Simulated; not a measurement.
## By hand: reaction energy

We look at the reaction energy. Reaction: SnO (P4/nmm) + 1/2 O2 (gas) → SnO2 (rutile). Negative: the products are lower in energy.

SnO2 (rutile, P4₂/mnm), 6 atoms in the cell. Conventional cell: a = 4.7935 Å, b = 4.7935 Å, c = 3.2300 Å, α = 90.00°, β = 90.00°, γ = 90.00°.

SnO (P4/nmm), 4 atoms in the cell. Conventional cell: a = b = 3.8360 Å, c = 4.7584 Å, α = β = γ = 90.00°.

The program with PAW potentials; structures come from PBE+D3(BJ) relaxations, nuclei static, no net charge. The program runs with its PAW set soft_1. Other levels take these structures. The lattices are those relaxed with PBE+D3(BJ), so at other levels the solids can be strained, which adds to the spread. A dispersion term (D3(BJ), or D4 for r2SCAN) was computed beside these levels and is taken off wherever the name lacks it. Space groups of crystals are read within 0.01 Å. Spin-orbit coupling is left out.

Total energies of the cells in eV, at zero smearing width. They compare only within one column; the weights balance every element.

```json
[
 {"cell": "SnO2 (rutile)", "atoms": "6", "weight": "+1", "PBE": "-14318.14027", "PBEsol": "-14143.22547"},
 {"cell": "SnO (P4/nmm)", "atoms": "4", "weight": "−1", "PBE": "-13183.54051", "PBEsol": "-13021.56690"},
 {"cell": "O2 (gas)", "atoms": "2", "weight": "−1", "PBE": "-1129.95062", "PBEsol": "-1116.58054"}
]
```

PBE: (-14318.14027) − (-13183.54051) − (-1129.95062) = -4.649 eV; dividing by 2 gives -2.32 eV.

PBEsol: (-14143.22547) − (-13021.56690) − (-1116.58054) = -5.078 eV; dividing by 2 gives -2.54 eV.

What follows from the PBE value: Per mole of the reaction as written, -2.325 eV × 96.485 = -224.3 kJ.
